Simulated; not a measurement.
```xyz
48
Lattice="7.0072 0.0000 0.0000 -3.5036 6.0684 0.0000 0.0000 0.0000 30.5480" Properties=species:S:1:pos:R:3 pbc="T T T"
Te     1.7495     1.0101     9.3176
Te     0.0000     4.0456     9.3046
Te     5.2577     1.0101     9.3176
Te     3.5036     4.0483     9.3176
Mo     0.0000     2.0353    11.1299
Mo    -1.7409     5.0508    11.1299
Mo     3.5036     2.0228    11.1275
Mo     1.7409     5.0508    11.1299
Te     1.7558     1.0137    12.9366
Te     0.0000     4.0456    12.9776
Te     5.2515     1.0137    12.9366
Te     3.5036     4.0410    12.9366
Ni     1.1720     0.6767    15.3165
Ni     0.0000     2.7063    15.3109
Ni    -1.1599     4.7153    15.3109
Ni     3.5036     0.6732    15.3329
Ni     2.3348     2.6976    15.3329
Ni     1.1599     4.7153    15.3109
Ni     5.8352     0.6767    15.3165
Ni     4.6724     2.6976    15.3329
Ni     3.5036     4.7151    15.3165
Ni    -2.3306     5.3912    17.3662
Ni     0.0000     1.3545    17.3662
Ni    -1.1677     3.3715    17.4015
Ni     0.0000     5.3939    17.4015
Ni     2.3404     1.3512    17.4081
Ni     1.1677     3.3715    17.4015
Ni     2.3306     5.3912    17.3662
Ni     4.6669     1.3512    17.4081
Ni     3.5036     3.3660    17.4081
Ni     0.0000     0.0000    19.4279
Ni    -1.1679     2.0228    19.4633
Ni    -2.3357     4.0456    19.4633
Ni     2.3357     0.0000    19.4633
Ni     1.1679     2.0228    19.4633
Ni     0.0000     4.0456    19.4674
Ni     4.6715     0.0000    19.4633
Ni     3.5036     2.0228    19.4927
Ni     2.3357     4.0456    19.4633
Ni     1.1679     0.6743    21.5189
Ni     0.0000     2.6971    21.5346
Ni    -1.1679     4.7199    21.5346
Ni     3.5036     0.6743    21.5458
Ni     2.3357     2.6971    21.5458
Ni     1.1679     4.7199    21.5346
Ni     5.8394     0.6743    21.5189
Ni     4.6715     2.6971    21.5458
Ni     3.5036     4.7199    21.5189
```
Starting moments (μB, in the order of the record's atoms Te Te Te Te Mo Mo Mo Mo Te Te Te Te Ni Ni Ni Ni Ni Ni Ni Ni Ni Ni Ni Ni Ni Ni Ni Ni Ni Ni Ni Ni Ni Ni Ni Ni Ni Ni Ni Ni Ni Ni Ni Ni Ni Ni Ni Ni): 0.0 0.0 0.0 0.0 0.0 0.0 0.0 0.0 0.0 0.0 0.0 0.0 0.7 0.7 0.7 0.7 0.7 0.7 0.7 0.7 0.7 0.7 0.7 0.7 0.7 0.7 0.7 0.7 0.7 0.7 0.7 0.7 0.7 0.7 0.7 0.7 0.7 0.7 0.7 0.7 0.7 0.7 0.7 0.7 0.7 0.7 0.7 0.7.

Computed with PBE+D3(BJ) (plane waves to 420 eV, PAW). Spin–orbit coupling is left out; with elements this heavy it can move edges by tenths of an eV. Its k-point mesh 6×6×1, Fermi–Dirac width 0.05 eV. A dipole correction is on.

Q: Name the layers and their stacking, and give its binding and band alignment.

A: Ni-slab (3×3) on MoTe2 (2×2), started at antiparallel, shifted by (2/3,1/3) (MoTe2 trigonal-prismatic (1H); layers strained to one cell; started ferromagnetic); the local minimum reached from a spacing of 2.4 Å, and another start can end elsewhere.
- step of the vacuum level across the stack (top less bottom): +1.00 eV
- in-plane strain of Ni-slab against the same thin slab relaxed alone: -4.1 %
- interaction energy of the frozen layers: -115.9 meV/Å²
- interaction energy without the D3 term at this geometry: -37.1 meV/Å²
- work functions of the lower and upper faces: 4.26 and 5.26 eV
- estimate of the barrier from a rigid shift of the sheet's edges: withheld, since binding this strong or this close can mix the sheet's bands with the metal's
- work function of the free Ni-slab face: 5.27 eV
- electron barrier by the Schottky–Mott rule, from the layers frozen as in the stack: 1.62 eV
